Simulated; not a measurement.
Consider BN in the wurtzite structure (space group P6_3mc, No. 186).

```
BN
1.0
    2.54100     0.00000     0.00000
   -1.27050     2.20057     0.00000
    0.00000     0.00000     4.20330
B N
2 2
Direct
  0.33333   0.66667   0.00027
  0.66667   0.33333   0.50027
  0.33333   0.66667   0.37473
  0.66667   0.33333   0.87473
```

Cartesian axes are those of the cell as printed.

Method: PBEsol (PAW; 420 eV plane waves; without spin-orbit coupling).

Strains are applied to the cell and any free atomic positions relax.

One change was made to it. Results:

| quantity | base | after |
|---|---|---|
| pressure (mean of the normal stresses, compression positive) | 0.00 GPa | -4.44 GPa |
| smallest direct gap | 8.21 eV | 8.10 eV |
| valence-band top at Γ (three highest levels, from the VBM) | 0.00, 0.00, -0.28 eV | 0.00, -0.09, -0.29 eV |

**Question.** Which change produced these results?
A. uniaxial strain ε_xx = +2.40 %
B. uniaxial strain ε_xx = +1.20 %
C. uniaxial strain ε_xx = +0.60 %
D. uniaxial strain ε_xx = +1.80 %
E. uniaxial strain ε_xx = +3.00 %

**Answer.** B, uniaxial strain ε_xx = +1.20 %. For comparison, the valence-band top at Γ in the other runs: uniaxial strain ε_xx = +2.40 % gives 0.00, -0.16, -0.30 eV; uniaxial strain ε_xx = +1.80 % gives 0.00, -0.12, -0.30 eV; uniaxial strain ε_xx = +3.00 % gives 0.00, -0.19, -0.31 eV; uniaxial strain ε_xx = +0.60 % gives 0.00, -0.05, -0.29 eV.

No phonon test of stability was made.
